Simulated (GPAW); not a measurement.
Worked example: self-consistent single point of La2O3 (P1, 5 atoms in the cell) in GPAW

Method of the run: PBE, GPAW PAW datasets PBE (gpaw-data 1.0.1) (plane waves; GPAW 25.7.0).

Input:

```python
from ase import Atoms
from ase.units import GPa
from gpaw import GPAW, PW, FermiDirac

atoms = Atoms(['La', 'La', 'O', 'O', 'O'],
              cell=[[3.930780, 0.000000, 0.000000],
                    [-1.965390, 3.404155, 0.000000],
                    [0.000000, 0.000000, 6.111950]],
              scaled_positions=[[0.665910, 0.335548, 0.757128],
                                [0.324412, 0.656218, 0.246450],
                                [0.672951, 0.336002, 0.351451],
                                [0.336342, 0.673152, 0.646603],
                                [0.000385, -0.000920, -0.001632]],
              pbc=True)

calc = GPAW(mode=PW(950),
            xc='PBE',
            kpts={'size': (6, 6, 4), 'gamma': True},
            occupations=FermiDirac(0.02),
            nbands=-8,
            convergence={'density': 1e-05, 'bands': -6},
            symmetry={'symmorphic': False, 'tolerance': 0.0005},
            maxiter=120)

atoms.calc = calc

energy = atoms.get_potential_energy()
print('Energy (eV):', round(energy, 6))
forces = atoms.get_forces()
print('Forces (eV/Ang):')
print(forces.round(5))
stress = atoms.get_stress()
print('Stress (GPa, Voigt):', (stress / GPa).round(4))
```

Log, with long lists cut:

```
Input parameters:
  convergence: {bands: -6,
                density: 1e-05}
  kpts: {gamma: True,
         size: (6, 6, 4)}
  maxiter: 120
  mode: {ecut: 950.0,
         name: pw}
  nbands: -8
  occupations: {fixmagmom: False,
                name: fermi-dirac,
                width: 0.02}
  symmetry: {symmorphic: False,
             tolerance: 0.0005}
  xc: PBE

species:
  La:
    name: Lanthanum
    Z: 57.0
    valence: 11
    core: 46
    charge: 0.0
    file: La.PBE.gz

    # Using partial waves for La as LCAO basis

  O:
    name: Oxygen
    Z: 8.0
    valence: 6
    core: 2
    charge: 0.0
    file: O.PBE.gz

    # Using partial waves for O as LCAO basis

Reference energy: -468348.802346  # eV

Spin-paired calculation

Convergence criteria:
 Maximum [total energy] change in last 3 cyles: 0.0005 eV / valence electron
 Maximum integral of absolute [dens]ity change: 1e-05 electrons / valence electron
 Maximum integral of absolute [eigenst]ate change: 4e-08 eV^2 / valence electron
 Maximum number of scf [iter]ations: 120

Symmetries present (total): 1
Symmetries with fractional translations: 0
144 k-points: 6 x 6 x 4 Monkhorst-Pack grid + [1/12,1/12,1/8]
76 k-points in the irreducible part of the Brillouin zone
       k-points in crystal coordinates                weights
   0:     0.00000000    0.00000000    0.00000000          1/144
   1:     0.00000000    0.00000000    0.25000000          2/144
   2:     0.00000000    0.00000000    0.50000000          1/144
   [... 7 lines left out ...]
          ...
  75:     0.50000000    0.50000000    0.50000000          1/144

Wave functions: Plane wave expansion
  Cutoff energy: 950.000 eV
  Number of coefficients (min, max): 5394, 5460
  Pulay-stress correction: 0.000000 eV/Ang^3 (de/decut=0.000000)

Occupation numbers: Fermi-Dirac:
  width: 0.0200  # eV

Eigensolver

Densities:
  Coarse grid: 28*28*45 grid
  Fine grid: 56*56*90 grid
  Total Charge: 0.000000

Density mixing:
  Method: separate
  Backend: pulay
  Linear mixing parameter: 0.05
  old densities: 5
  Damping of long wavelength oscillations: 50

Hamiltonian:
  XC and Coulomb potentials evaluated on a 56*56*90 grid
  External potential:
    NoExternalPotential

XC parameters: PBE with 2 nearest neighbor stencil

Number of atoms: 5
Number of atomic orbitals: 52
Number of bands in calculation: 28
Number of valence electrons: 40
Bands to converge: 22

Density initialized from atomic densities
  28 bands from LCAO basis set

Atomic positions and initial magnetic moments

Positions:
   0 La     1.958063    1.142257    4.627528    ( 0.0000,  0.0000,  0.0000)
   1 La    -0.014532    2.233868    1.506290    ( 0.0000,  0.0000,  0.0000)
   2 O      1.984847    1.143803    2.148051    ( 0.0000,  0.0000,  0.0000)
   3 O     -0.000920    2.291514    3.952005    ( 0.0000,  0.0000,  0.0000)
   4 O      0.003322   -0.003132   -0.009975    ( 0.0000,  0.0000,  0.0000)

Unit cell:
           periodic     x           y           z      points  spacing
  1. axis:    yes    3.930780    0.000000    0.000000    28     0.1216
  2. axis:    yes   -1.965390    3.404155    0.000000    28     0.1216
  3. axis:    yes    0.000000    0.000000    6.111950    45     0.1358

  Lengths:   3.930780   3.930780   6.111950
  Angles:   90.000000  90.000000 120.000002

Effective grid spacing dv^(1/3) = 0.1323

     iter     time        total  log10-change:
                         energy   eigst   dens
iter:   1 --:--:--   -46.481350   +0.76
iter:   2 --:--:--   -45.024822   -0.18  -0.88
iter:   3 --:--:--   -41.360509   +0.76  -0.93
iter:   4 --:--:--   -41.814642   +0.21  -1.29
iter:   5 --:--:--   -42.582534   -0.09  -1.33
iter:   6 --:--:--   -42.091048   +0.32  -1.28
   [... 5 lines left out ...]
iter:  12 --:--:--   -42.433332   -1.18  -1.64
iter:  13 --:--:--   -41.943398   -0.08  -1.54
iter:  14 --:--:--   -42.076300   -0.34  -2.01
iter:  15 --:--:--   -42.021912   -1.00  -1.92
iter:  16 --:--:--   -42.032223   -1.32  -2.37
iter:  17 --:--:--   -42.035461c  -1.35  -2.30
iter:  18 --:--:--   -42.034073c  -1.70  -2.42
iter:  19 --:--:--   -42.052034c  -1.66  -2.43
iter:  20 --:--:--   -42.029804   -1.35  -2.18
iter:  21 --:--:--   -42.032480   -1.88  -3.00
iter:  22 --:--:--   -42.031802c  -2.42  -2.85
iter:  23 --:--:--   -42.031139c  -2.52  -2.97
iter:  24 --:--:--   -42.030984c  -3.27  -3.03
iter:  25 --:--:--   -42.030995c  -3.73  -3.33
iter:  26 --:--:--   -42.030976c  -3.87  -3.35
iter:  27 --:--:--   -42.031149c  -3.37  -3.31
   [... 16 lines left out ...]
iter:  44 --:--:--   -42.030974c  -5.62  -4.64
iter:  45 --:--:--   -42.030974c  -5.75  -4.83
iter:  46 --:--:--   -42.030975c  -5.72  -4.83
iter:  47 --:--:--   -42.030975c  -5.94  -4.62
iter:  48 --:--:--   -42.030974c  -5.82  -4.74
iter:  49 --:--:--   -42.030974c  -6.03  -5.06c
iter:  50 --:--:--   -42.030974c  -6.17  -5.26c
iter:  51 --:--:--   -42.030975c  -6.26  -5.37c
iter:  52 --:--:--   -42.030974c  -6.31  -5.17c
iter:  53 --:--:--   -42.030974c  -6.43  -5.68c
iter:  54 --:--:--   -42.030974c  -6.53  -5.84c
   [... 4 lines left out ...]
iter:  59 --:--:--   -42.030974c  -6.87  -5.49c
iter:  60 --:--:--   -42.030974c  -6.96  -5.64c
iter:  61 --:--:--   -42.030974c  -7.06  -5.75c
iter:  62 --:--:--   -42.030974c  -7.18  -5.79c
iter:  63 --:--:--   -42.030974c  -7.32  -5.83c
iter:  64 --:--:--   -42.030974c  -7.42c -6.03c

Converged after 64 iterations.

Dipole moment: (-0.223265, -0.042131, 0.646862) |e|*Ang

Energy contributions relative to reference atoms: (reference = -468348.802346)

Kinetic:        +60.570231
Potential:      -58.576772
External:        +0.000000
XC:             -43.608773
Entropy (-ST):   -0.000000
Local:           -0.415660
SIC:             +0.000000
--------------------------
Free energy:    -42.030974
Extrapolated:   -42.030974

Showing only first 2 kpts
 Kpt  Band  Eigenvalues  Occupancy
  0    18      7.69919    2.00000
  0    19      7.93976    2.00000
  0    20     12.40803    0.00000
  0    21     12.62407    0.00000

  1    18      7.70338    2.00000
  1    19      7.73899    2.00000
  1    20     12.54672    0.00000
  1    21     12.69276    0.00000

Fermi level: 9.29806

Gap: 3.833 eV
Transition (v -> c):
  (s=0, k=75, n=19, [0.50, 0.50, 0.50]) -> (s=0, k=62, n=20, [0.50, 0.00, 0.00])
Direct/indirect transitions are different
Direct gap: 3.980 eV
Transition at: (s=0, k=55, n=19, [0.33, 0.33, 0.00])
Energy (eV): -42.030974

Forces in eV/Ang:
  0 La    0.04128    0.03009   -0.16137
  1 La    0.18662    0.27844    0.04025
  2 O    -0.23503   -0.20095    0.09886
  3 O    -0.00872   -0.15397    0.01065
  4 O     0.01586    0.04645    0.01171

Stress tensor:
    -0.016699    -0.002187     0.001038
    -0.002187    -0.011331     0.001947
     0.001038     0.001947    -0.013066
Stress (GPa, Voigt): [-2.6755 -1.8155 -2.0934  0.3119  0.1663 -0.3505]
```

The run converged in 64 iterations. GPAW prints stress with tension positive.

At such cutoffs GPAW's stress carries a finite-basis (Pulay) error, which enters relaxed cells too; its log prints stress with tension positive.

The starting cell comes from a database of computed structures (which also holds hypothetical and non-ambient phases and stackings), without a prior relaxation at this level. Its atoms were displaced at random from the sites of space group no. 164.

Cost on one core of a shared machine: roughly 20 min.
